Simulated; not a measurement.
**C, response to strain**

Take C in the diamond structure (space group Fd-3m, No. 227; a = 3.5538 Å) as the base. Axes: x, y, z lie along the cube axes.

Strains are applied to the cell and any free atomic positions relax.

Level of theory: PBEsol, PAW, 420 eV (no spin-orbit coupling).

Notes on the quantities. energy relative to the base: free energy F.

| case | energy relative to the base | band gap | smallest direct gap |
|---|---|---|---|
| base | 0 meV/atom | 4.03 eV | 5.57 eV |
| tensor shear ε_xy = +1.43 % | +8.2 meV/atom | 3.88 eV | 5.12 eV |
| tensor shear ε_xy = +0.29 % | +0.3 meV/atom | (withheld) | (withheld) |
| tensor shear ε_xy = +0.86 % | +3.0 meV/atom | 3.96 eV | 5.30 eV |
| tensor shear ε_xy = +2.00 % | (withheld) | 3.73 eV | 4.93 eV |
| tensor shear ε_xy = +1.71 % | +12 meV/atom | 3.82 eV | 5.03 eV |
| tensor shear ε_xy = +0.57 % | (withheld) | 4.00 eV | 5.39 eV |

Complete the table.


- tensor shear ε_xy = +0.29 %, band gap: 4.02 eV
- tensor shear ε_xy = +0.29 %, smallest direct gap: 5.48 eV
- tensor shear ε_xy = +2.00 %, energy relative to the base: +16 meV/atom
- tensor shear ε_xy = +0.57 %, energy relative to the base: +1.3 meV/atom

No phonon test of stability was made.
